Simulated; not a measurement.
Start of a relaxation of Sc-slab on GaN-ML (a run towards one local minimum of the spacing) (GaN-ML a predicted or substrate-bound sheet, here free; layers strained to one cell):

```
CELL_PARAMETERS angstrom
      3.20705     0.00000     0.00000
     -1.60352     2.77738     0.00000
      0.00000     0.00000    28.75000
ATOMIC_POSITIONS crystal
  Ga 0.33333 0.66667 0.31304
  N  0.66666 0.33333 0.31304
  Sc 0.33333 0.66667 0.42087
  Sc 0.66666 0.33333 0.50957
  Sc 0.33333 0.66667 0.59826
  Sc 0.66666 0.33333 0.68696
```

Calculation: PBE (plane waves to 420 eV, PAW). Spin–orbit coupling is left out. Its k-point mesh 15×15×1, Fermi–Dirac width 0.05 eV. A dipole correction is on.

Without a dispersion term the force test is met over a range of spacings. Held fixed: the whole cell; x and y of atoms 5, 6 are held; free forces relaxed under 0.012 eV/Å.

What does it relax into, and how much energy is released?

The energy falls by 0.107 eV, and the end has space group P3m1, which the start had and the run cannot lower; the largest move of an atom within the cell is 0.510 Å (N2).

```
CELL_PARAMETERS angstrom
      3.20705     0.00000     0.00000
     -1.60352     2.77738     0.00000
      0.00000     0.00000    28.75000
ATOMIC_POSITIONS crystal
  Ga 0.33333 0.66667 0.29665
  N  0.66667 0.33333 0.29529
  Sc 0.33333 0.66667 0.42670
  Sc 0.66667 0.33333 0.51561
  Sc 0.33333 0.66667 0.60874
  Sc 0.66667 0.33333 0.69874
```
